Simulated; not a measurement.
Consider a (110) superlattice of 11 layers of AlAs and 7 of MgS (both in the zinc blende type), in-plane lattice that of AlAs; the cell holds Al11As11Mg7S7 (MgS held in this type, which need not be the stable form). Offsets are the edge of MgS less that of AlAs.

Values marked by level come from PBE (plane waves to 420 eV, PAW); HSE06 (plane waves to 420 eV, PAW). Geometries and values that name no level are of the first. Scalar-relativistic, without spin–orbit coupling; PBE gaps are too small against experiment. Its k-point mesh 6×4×1, Fermi–Dirac width 0.01 eV. HSE06 ran on meshes of its own (5×4×5); its edges and gaps are taken over the mesh and over extra points off it, mostly where PBE has its edges.

Predict its period, gap and band alignment.

The period is 36.29 Å and the in-plane lattice vector is 4.051 Å. The strain of bulk MgS held on this lattice, in plane and along the normal is +0.55 and +0.51 %, then -0.46 % and the PBE gap of the superlattice over the mesh and listed points off it is 1.57 eV. The valence offset, MgS less AlAs (PBE) is -1.90 eV and the valence offset, MgS less AlAs (HSE06 edges on the PBE line-up) is -2.19 eV.
